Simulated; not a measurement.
Troubleshooting the program: a failed run on a (001) slab of CoSi2 (cut from a parent of space group no. 225; 12 atoms in the cell). The aim is a self-consistent single point with DFT, PBEsol, plane waves, PAW files made with PBE.

Cell that was meant: a = 3.7128 Å, b = 5.2507 Å, c = 25.2975 Å, α = 90.00°, β = 90.00°, γ = 135.00°.

Part of the input:

Input:
```yaml
  dipole_correction: true
scf:
  occupations: { method: fermi_dirac, width: 0.0073 Ry }
  max_iter: 3
output:
  forces: true
  eigenvalues: true
```

The program printed (abridged):

```
SCF iter   1: F=—  HF=-25354.399193 eV  |F-HF|=—  |Δ(HF+E_count)|=         —  Δρ=1.03e-1  dr2=7.54e1  ethr=3.10e-3  p=-0.000 e·Å  D=-1.43e-6 V/Å  ΔV_dip=0.00 eV  dr2_dipole=9.03e0  V_vac-E_F(+/−)=8.37/8.37 eV  ⟨swp⟩=12.2  Hψ=12847  notcnv=0
all-band conjugate gradients solve this SCF's bands
efield: sawtooth ramp at fractional position 0.9500 (placed from the atoms, in the widest stretch of the axis that holds none …
   [... lines left out ...]
Error: did not converge after 3 iterations: dr2 = 3.96e0 (threshold 1.00e-7), under the density mixer `msr1`, which `scf.mixing.algorithm: auto` chose by the deck's other keys (type `scf.mixing.algorithm: msr1` to keep it); raise `scf.max_iter`, which need not help a stalled SCF, or adjust the mixing (`scf.mixing`) or, under a smearing, its width (`scf.occupations.width`, in either direction: another width is another result); this SCF holds its density and magnetisation to the symmetry operations that it keeps, and cannot end on a state that breaks one of them: if the state sought breaks one, re-run with `crystal.symmetry.detect: false`, without `crystal.symmetry.time_reversal: [...]
```

**Question.** What caused this, and what should be changed?

**Answer.** The fault is an iteration limit that is too low. The loop is cut before its threshold is met, so whatever is printed at the end is not self-consistent. To fix it, raise the limit, or leave it to the default. The run ended unconverged after 3 iterations.

An input that runs soundly differs in these lines (not the only fix; some lines may just follow from the change or write a value another way):
```diff
-  max_iter: 3
```

With that input, the run converged in 15 iterations: free energy E − TS (on the zero of these files) -25346.3419 eV; Fermi level (on the code's own zero) 3.28 eV; largest force (vector length) 0.935 eV/Å (DFT, PBEsol, plane waves, PAW files made with PBE).

On the sound input: the starting cell comes from a database of computed structures (which also holds hypothetical and non-ambient phases and stackings), without a prior relaxation at this level. The slab is cut from that crystal, and its faces are unrelaxed. Its lattice was rescaled in the plane by a random factor within 2.5 % of one. Spin polarisation is off.
